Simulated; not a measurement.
Consider TaN in the rock salt structure (space group Fm-3m, No. 225; a = 4.4170 Å). Axes: x, y, z lie along the cube axes.

All numbers come from plane-wave PAW DFT at the PBE level (unnamed code 420 eV), scalar-relativistic without spin-orbit coupling.

Before the change:

```
Quantity            Value
---------------  --------
Volume per atom  10.77 Å³
Pressure          0.0 GPa
```

Perturbation: biaxial strain +1.20 %, plane normal [001], relaxed out of plane (Cartesian); in-plane vectors clamped, the third vector and the atoms free.

What happens to the energy relative to the base?

The energy increases by 7.3 meV/atom.

Predict the new volume per atom.

The volume per atom rises by 0.21 Å³ to 10.98 Å³.

Predict the new pressure.

The pressure (mean of the normal stresses, compression positive) goes from zero to -5.8 GPa.

Without a gap, meshes like the base's 18×18×18 leave anisotropic stresses uncertain by several tenths of a GPa, and small strain energies with them. Stability against distortions was not tested. All final runs are without spin polarisation. This is not the structure that TaN has at room temperature and ambient pressure.
